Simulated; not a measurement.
Zinc-blende AlN under load (not the wurtzite ground state; the load makes the cubic cell tetragonal, space group I-4m2), r2SCAN with spin-orbit coupling, rigid bands run with an electronic-structure code. Condition of this run: uniaxial stress along [001] of 13.5 GPa (compression positive) (the target of the relaxation). Band gap 3.35 eV, N_c = 6.84e18 cm⁻³ and N_v = 2.29e19 cm⁻³ at 300 K, conductivity masses along z (a = (0.00, 2.34, 1.83) Å; b = (2.34, 0.00, 1.83) Å; c = (2.34, 2.34, 0.00) Å) of 0.310 mₑ (electrons) and 0.411 mₑ (holes). Take k_BT = 0.02585 eV.

**Question.** What thermal injection velocity √(2k_BT/πm) limits a ballistic channel along the direction named?

**Answer.** 9.66e6 cm/s for electrons and 8.39e6 cm/s for holes, a ratio of √(m_h/m_e) = 1.15, for dilute carriers.

**Question.** Find the intrinsic carrier density and the intrinsic Fermi level.

**Answer.** n_i = √(N_c N_v) exp(−E_g/2k_BT) = 1.25e19 × exp(−64.79) = 9.1e-10 cm⁻³. The level lies (k_BT/2) ln(N_v/N_c) = 16 meV from mid-gap (positive towards the conduction band). Each 0.1 eV added to the gap lowers n_i by a factor of 6.9.

**Question.** A film of it is 3 nm thick, with its normal along the direction named. Estimate the confinement energies in an infinite well.

**Answer.** ħ²π²/(2m t²) = 0.376 eV·nm²/(m/mₑ × t²) gives 135 meV for electrons and 102 meV for holes, so the gap would widen to about 3.59 eV. Finite barriers and nonparabolic bands lower this, and with several valleys or bands the heaviest mass along the normal sets the lowest level, not this average.

Rigid bands with the computed gap; masses take one relaxation time for all states. Geometry: cell and atoms relaxed with PBEsol.
